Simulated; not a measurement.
Bi2Se3: one layer a cell, next layer shifted by a/√3 one way, start R-3m

Consider Bi2Se3 in the Bi2Te3 type structure (space group R-3m, No. 166; a = 4.145 Å, c = 29.268 Å (hexagonal axes)).

Perturbation: the layers are restacked (one layer a cell, next layer shifted by a/√3 one way, start R-3m; a/√3 is a third of the long diagonal of a hexagonal layer's cell, and shifts in brackets are in units of the in-plane vectors) and relaxed.

All numbers come from DFT with r2SCAN+rVV10, PAW potentials and a 500 eV plane-wave cutoff, no spin-orbit coupling, earlier PAW set. Γ-centred 9×9×9 mesh, Fermi–Dirac width 0.05 eV.

The volume per atom grows by 2.50 Å³ (29.03 Å³ → 31.53 Å³) and the density decreases by 0.59 g/cm³, from 7.49 g/cm³ to 6.90 g/cm³. The lattice parameter a shrinks by 0.0194 Å (4.145 Å → 4.125 Å) and the c/a ratio goes up by 0.718, from 7.061 to 7.779. The shortest interatomic distance drops by 0.005 Å (2.853 Å → 2.848 Å) and the energy goes up by 24 meV/atom. The band gap goes up by 0.33 eV, from 0.60 eV to 0.93 eV and the gap character (in this cell's own zone, which can be folded) changes from direct at Γ to indirect, k = (1/3, 1/3, -0.444) in the run's primitive reciprocal basis → Γ. The width of the top valence band drops by 0.39 eV to 0.83 eV and the gap between layers comes out as 3.69 Å. The layer repeat distance is 10.70 Å.

Cost of the whole job for the changed cell (relaxation, final SCF and bands): about 30 core-minutes (a rough figure).

With Bi present, leaving out spin-orbit coupling can change the band edges. Whether these cells are dynamically stable was not tested.
